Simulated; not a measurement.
Consider HfC in the rock salt structure (space group Fm-3m, No. 225; relaxed with 0.1 eV smearing).

```xyz
2
Lattice="0.0000 2.3257 2.3257 2.3257 0.0000 2.3257 2.3257 2.3257 0.0000" Properties=species:S:1:pos:R:3 pbc="T T T"
Hf     0.0000     0.0000     0.0000
C      2.3257     2.3257     2.3257
```

Cartesian axes are those of the cell as printed.

Computed with PBE/PAW, scalar-relativistic without spin-orbit coupling.

Now apply this change: tensor shear ε_xy = +1.14 % (engineering shear γ = 0.0228), atoms relaxed at fixed cell.

**Question.** Predict the stress tensor and what it implies for the stiffness.

**Answer.** Stress of the strained cell less that of the base (GPa, compression positive):
```
    0.1    -3.9     0.0
   -3.9     0.1     0.0
    0.0     0.0     0.0
```

Then −Δσ/γ with γ = 2ε = 0.0228 gives relaxed-ion elastic constants: C66 ≈ 171 GPa.

Stability against distortions was not tested. All final runs are without spin polarisation.
